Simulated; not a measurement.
Response to strain in CdS

The reference is CdS in the wurtzite structure (space group P6_3mc, No. 186; a = 4.196 Å, c = 6.830 Å). Axes: x lies along a and z along c of the hexagonal cell.

Strains are applied to the cell and any free atomic positions relax; under biaxial strain the out-of-plane vector relaxes too.

The values are results of PBE/PAW, spin-orbit coupling left out, not measurements.

Notes on the quantities. pressure: mean of the normal stresses, compression positive.

```json
[
 {"case": "base", "pressure": "0.00 GPa", "width of the top valence band": "1.55 eV"},
 {"case": "biaxial strain +0.60 %, plane normal [001], relaxed out of plane", "pressure": "___", "width of the top valence band": "1.52 eV"},
 {"case": "biaxial strain +1.20 %, plane normal [001], relaxed out of plane", "pressure": "___", "width of the top valence band": "1.52 eV"},
 {"case": "biaxial strain +1.80 %, plane normal [001], relaxed out of plane", "pressure": "___", "width of the top valence band": "1.52 eV"},
 {"case": "biaxial strain +2.40 %, plane normal [001], relaxed out of plane", "pressure": "-1.37 GPa", "width of the top valence band": "1.51 eV"},
 {"case": "biaxial strain +3.00 %, plane normal [001], relaxed out of plane", "pressure": "-1.67 GPa", "width of the top valence band": "1.50 eV"}
]
```

Task: Fill in the withheld entries from the trend.

Result: 
- biaxial strain +0.60 %, plane normal [001], relaxed out of plane, pressure: -0.35 GPa
- biaxial strain +1.20 %, plane normal [001], relaxed out of plane, pressure: -0.70 GPa
- biaxial strain +1.80 %, plane normal [001], relaxed out of plane, pressure: -1.03 GPa

The levels and masses belong to the bands next to the band gap. Whether these cells are dynamically stable was not tested.
